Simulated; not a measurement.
Ta2N: element substitutions

Take Ta$_{2}$N in the anti-CdI2 type structure (space group P-3m1, No. 164; a = 3.075 Å, c = 4.851 Å) as the base.

Each row replaces one element on all its sites; cell and atoms are relaxed.

Calculations: PBE-D3(BJ), no spin-orbit coupling.

```tsv
change	shortest interatomic distance	density
base	2.167 Å	15.71 g/cm³
N → F	2.620 Å	12.73 g/cm³
N → Sb	?	?
N → Bi	2.705 Å	14.87 g/cm³
```

**Question.** What belongs in the blanks?

**Answer.** 
- N → Sb, shortest interatomic distance: 2.732 Å
- N → Sb, density: 13.41 g/cm³

Stability against distortions was not tested. As relaxed here, Ta2F, Ta2Sb and Ta2Bi are hypothetical phases, not in the database extracts checked. The final runs are not spin-polarised. An odd electron count without spin: Ta2F, Ta2N, Ta2Sb and Ta2Bi. Ta2F, Ta2Sb and Ta2Bi kept the space group P-3m1 but changed shape markedly on relaxing, and may have left the parent's structure type: their shortest distance is Ta–Ta, while in Ta2N it is Ta–N. Ta2F has a high density of states at the Fermi level and may be magnetic at this level.
